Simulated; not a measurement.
Start of a relaxation of a free triangular strip chain of Sc atoms:

```
CELL_PARAMETERS angstrom
     14.00000     0.00000     0.00000
      0.00000    11.00000     0.00000
      0.00000     0.00000     3.02400
ATOMIC_POSITIONS crystal
  Sc 0.41000 0.50000 0.00000
  Sc 0.59000 0.50000 0.50000
```
Starting moments (μB, in the order of the record's atoms Sc Sc): 1.0 1.0.

All values below come from PBE (plane waves to 420 eV, PAW). Mesh 1×1×100. Collinear spin, started with parallel moments. Isolated but for its images some 11 Å away. A hypothetical model. Fermi–Dirac width 0.02 eV. Atoms and the period are free.

Problem. What does it relax into, and how much energy is released?

Solution. The free energy falls by 0.033 eV a period.

```
CELL_PARAMETERS angstrom
     14.00000     0.00000     0.00000
      0.00000    11.00000     0.00000
      0.00000     0.00000     3.16001
ATOMIC_POSITIONS crystal
  Sc 0.41210 0.50000 0.00000
  Sc 0.58790 0.50000 0.50000
```
